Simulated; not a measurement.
**TiC, response to strain**

Start from TiC in the rock salt structure (space group Fm-3m, No. 225; relaxed with 0.1 eV smearing).

```
CELL_PARAMETERS angstrom
      0.00000     2.16654     2.16654
      2.16654     0.00000     2.16654
      2.16654     2.16654     0.00000
ATOMIC_POSITIONS crystal
  Ti 0.00000 0.00000 0.00000
  C  0.50000 0.50000 0.50000
```

Cartesian axes are those of the cell as printed.

Strains are applied to the cell and any free atomic positions relax; under biaxial strain the out-of-plane vector relaxes too.

Method: PBE, no SOC.

Candidates:
(a) biaxial strain +2.08 %, plane normal [111], relaxed out of plane
(b) biaxial strain −1.67 %, plane normal [111], relaxed out of plane
(c) biaxial strain +0.83 %, plane normal [111], relaxed out of plane

### Question
Order them by out-of-plane strain, lowest first.

### Answer
(a) biaxial strain +2.08 %, plane normal [111], relaxed out of plane (-1.20 %), (c) biaxial strain +0.83 %, plane normal [111], relaxed out of plane (-0.48 %), (b) biaxial strain −1.67 %, plane normal [111], relaxed out of plane (+0.97 %)

Whether these cells are dynamically stable was not tested. All final runs are without spin polarisation.
